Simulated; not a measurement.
Faces of germanium at Δμ(Cl) = −1.6 eV, no H: the lowest computed structure of each face and its surface energy. Each slab's bottom is closed by H (on (310) without the top's pairs); its share is half the symmetric H-closed slab's excess energy. Atoms count from the bulk crystal, ½ H2 and ½ Cl2 at 0 K; no zero-point or thermal terms; pairings within the small cells named, not the largest reconstructions. Small differences also carry the error of unlike k-meshes.

Level of theory: PBE (plane waves to 420 eV, PAW).

```json
[
 {"face": "(310)", "area of the 1x1 cell (Å²)": "52.5", "structures tried": "5", "lowest structure": "rebonded: 2 pairs of surface atoms bonded, Cl on every dangling bond", "γ (J/m²)": "(withheld)"},
 {"face": "(331)", "area of the 1x1 cell (Å²)": "36.2", "structures tried": "3", "lowest structure": "Cl on every dangling bond", "γ (J/m²)": "(withheld)"},
 {"face": "(510)", "area of the 1x1 cell (Å²)": "84.6", "structures tried": "4", "lowest structure": "2 pairs of surface atoms bonded, Cl on every dangling bond", "γ (J/m²)": "0.67"}
]
```

Fill in the missing entries.


- (310), γ (J/m²): 0.77
- (331), γ (J/m²): 0.71
